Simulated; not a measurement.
Base system: NbN in the rock salt structure (space group Fm-3m, No. 225; relaxed with 0.1 eV smearing).

```xyz
2
Lattice="0.0000 2.2061 2.2061 2.2061 0.0000 2.2061 2.2061 2.2061 0.0000" Properties=species:S:1:pos:R:3 pbc="T T T"
N      0.0000     0.0000     0.0000
Nb     2.2061     2.2061     2.2061
```

The values are results of r2SCAN, without spin-orbit coupling, earlier PAW set, not measurements.

Strains are applied to the cell and any free atomic positions relax.

One change was made to it. Results:

The energy grows by 98 meV/atom; the pressure goes from zero to 36.0 GPa; the band gap is still zero.

Problem. Name the change that was made.
(A) isotropic strain −3.01 %
(B) isotropic strain −1.90 %
(C) isotropic strain −2.43 %

Solution. A, isotropic strain −3.01 %. For comparison, the energy relative to the base in the other runs: isotropic strain −1.90 % gives +37 meV/atom; isotropic strain −2.43 % gives +62 meV/atom.

Stability against distortions was not tested. The final runs are not spin-polarised.
